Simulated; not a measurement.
A structure of Cu-slab on TiN(111), Ti-ended-slab (a run towards one local minimum of the spacing) (layers strained to one cell) off equilibrium:

```yaml
crystal:
  lattice:
    - [5.12403, 0.00000, 0.00000]
    - [-2.56201, 4.43754, 0.00000]
    - [0.00000, 0.00000, 33.97500]
  atoms:
    - { symbol: Ti, position: [0.33333, 0.33333, 0.26490] }
    - { symbol: Ti, position: [0.66667, 0.00000, 0.26490] }
    - { symbol: Ti, position: [0.00000, 0.66667, 0.26490] }
    - { symbol: N, position: [0.33333, 0.00000, 0.30076] }
    - { symbol: N, position: [0.66667, 0.66667, 0.30076] }
    - { symbol: N, position: [0.00000, 0.33333, 0.30076] }
    - { symbol: Ti, position: [0.00000, 0.00000, 0.33661] }
    - { symbol: Ti, position: [0.33333, 0.66667, 0.33661] }
    - { symbol: Ti, position: [0.66667, 0.33333, 0.33661] }
    - { symbol: N, position: [0.33333, 0.33333, 0.37247] }
    - { symbol: N, position: [0.66667, 0.00000, 0.37247] }
    - { symbol: N, position: [0.00000, 0.66667, 0.37247] }
    - { symbol: Ti, position: [0.33333, 0.00000, 0.40832] }
    - { symbol: Ti, position: [0.66667, 0.66667, 0.40832] }
    - { symbol: Ti, position: [0.00000, 0.33333, 0.40832] }
    - { symbol: N, position: [0.00000, 0.00000, 0.44418] }
    - { symbol: N, position: [0.33333, 0.66667, 0.44418] }
    - { symbol: N, position: [0.66667, 0.33333, 0.44418] }
    - { symbol: Ti, position: [0.33333, 0.33333, 0.48004] }
    - { symbol: Ti, position: [0.66667, 0.00000, 0.48004] }
    - { symbol: Ti, position: [0.00000, 0.66667, 0.48004] }
    - { symbol: Cu, position: [0.00000, 0.00000, 0.55311] }
    - { symbol: Cu, position: [0.00000, 0.50000, 0.55311] }
    - { symbol: Cu, position: [0.50000, 0.00000, 0.55311] }
    - { symbol: Cu, position: [0.50000, 0.50000, 0.55311] }
    - { symbol: Cu, position: [0.16667, 0.33333, 0.61378] }
    - { symbol: Cu, position: [0.16667, 0.83333, 0.61378] }
    - { symbol: Cu, position: [0.66667, 0.33333, 0.61378] }
    - { symbol: Cu, position: [0.66667, 0.83333, 0.61378] }
    - { symbol: Cu, position: [0.33333, 0.16667, 0.67445] }
    - { symbol: Cu, position: [0.33333, 0.66667, 0.67445] }
    - { symbol: Cu, position: [0.83333, 0.16667, 0.67445] }
    - { symbol: Cu, position: [0.83333, 0.66667, 0.67445] }
    - { symbol: Cu, position: [0.00000, 0.00000, 0.73511] }
    - { symbol: Cu, position: [0.00000, 0.50000, 0.73511] }
    - { symbol: Cu, position: [0.50000, 0.00000, 0.73511] }
    - { symbol: Cu, position: [0.50000, 0.50000, 0.73511] }
```

The numbers are results of PBE+D3(BJ) (plane waves to 420 eV, PAW), not measurements. No spin–orbit coupling; the runs are not spin-polarised. Its k-point mesh 7×7×1, Fermi–Dirac width 0.05 eV. A dipole correction is on.

Question: What forces act on the atoms (eV/Å, in the order given)?

Answer: 
| atom | Fx | Fy | Fz |
|---|---|---|---|
| Ti1 | -0.001 | -0.002 | 1.214 |
| Ti2 | 0.003 | 0.000 | 1.214 |
| Ti3 | -0.001 | 0.002 | 1.214 |
| N4 | 0.002 | 0.001 | -0.707 |
| N5 | 0.000 | -0.002 | -0.707 |
| N6 | -0.002 | 0.001 | -0.707 |
| Ti7 | 0.000 | 0.000 | -1.031 |
| Ti8 | 0.000 | 0.000 | -1.046 |
| Ti9 | 0.000 | 0.000 | -1.050 |
| N10 | 0.003 | 0.000 | 0.036 |
| N11 | -0.002 | 0.003 | 0.036 |
| N12 | -0.001 | -0.003 | 0.036 |
| Ti13 | -0.010 | 0.000 | 1.024 |
| Ti14 | 0.005 | 0.008 | 1.024 |
| Ti15 | 0.005 | -0.009 | 1.024 |
| N16 | 0.000 | 0.000 | 0.646 |
| N17 | 0.000 | 0.000 | 0.775 |
| N18 | 0.000 | 0.000 | 0.775 |
| Ti19 | -0.221 | -0.352 | -0.408 |
| Ti20 | 0.415 | -0.015 | -0.408 |
| Ti21 | -0.194 | 0.367 | -0.408 |
| Cu22 | 0.000 | 0.000 | -0.863 |
| Cu23 | 0.208 | -0.371 | -0.472 |
| Cu24 | -0.425 | 0.006 | -0.472 |
| Cu25 | 0.218 | 0.366 | -0.472 |
| Cu26 | -0.010 | -0.037 | 0.083 |
| Cu27 | -0.027 | 0.028 | 0.083 |
| Cu28 | 0.000 | 0.000 | 0.065 |
| Cu29 | 0.037 | 0.009 | 0.083 |
| Cu30 | -0.001 | 0.007 | -0.055 |
| Cu31 | 0.000 | 0.000 | -0.060 |
| Cu32 | -0.005 | -0.004 | -0.055 |
| Cu33 | 0.006 | -0.002 | -0.055 |
| Cu34 | 0.000 | 0.000 | -0.090 |
| Cu35 | 0.003 | 0.008 | -0.087 |
| Cu36 | 0.005 | -0.007 | -0.087 |
| Cu37 | -0.008 | -0.001 | -0.087 |
